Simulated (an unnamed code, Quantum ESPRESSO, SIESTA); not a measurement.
## As (P-1, 2 atoms in the cell) computed with different codes at matched settings

Self-consistent single point.

```yaml
crystal:
  lattice:
    - [1.87741, 1.08392, 3.70434]
    - [-1.87741, 1.08392, 3.70434]
    - [0.00000, -2.16785, 3.70434]
  atoms:
    - { symbol: As, position: [0.21578, 0.22546, 0.22706] }
    - { symbol: As, position: [0.78422, 0.77454, 0.77294] }
```

Shared settings, as the unnamed code writes them: kpoints.mp_grid.grid = 7 7 7; magnetization.spin_orbit = true; scf.occupations.method = fermi_dirac; scf.occupations.width = 0.0073 Ry. Potentials and cutoffs stand in the table.

| code | model | pressure (GPa) | largest force (eV/Å) | cutoff |
|---|---|---|---|---|
| unnamed code | PBE with spin-orbit coupling, PAW files | 2.61 | 0.646 | 30.9 Ry |
| SIESTA | GGA PBE with spin-orbit coupling, numerical atomic orbitals DZP, PseudoDojo PBE fully relativistic norm-conserving potentials (rewritten from UPF to PSML) | – | 1.580 | grid 300 Ry |
| Quantum ESPRESSO | PBE, spin-orbit coupling, PseudoDojo fully relativistic norm-conserving (PBE) pseudopotentials | 2.77 | 0.659 | 85 Ry |

A dash marks a value that a program does not give, or that is left out as unsure.

SIESTA uses small atom-centred bases, whose incompleteness enters pressures, forces and empty levels differently from a plane-wave cutoff. The unnamed code's pressure is given at a fixed set of plane waves, as the other plane-wave codes print theirs; with its correction for the finite basis it is 2.63 GPa. SIESTA's largest force is far above those of the two plane-wave programs. It is given for one basis (DZP) and one grid only, without a convergence test, so it should not be taken as the PBE force.

The starting cell comes from a database of computed structures (which also holds hypothetical and non-ambient phases and stackings), without a prior relaxation at this level. Its atoms were displaced at random from the sites of space group no. 166.

Left out of this page: Elk and FLEUR (not drawn, or without a comparable value).

Keys are those of the unnamed code.
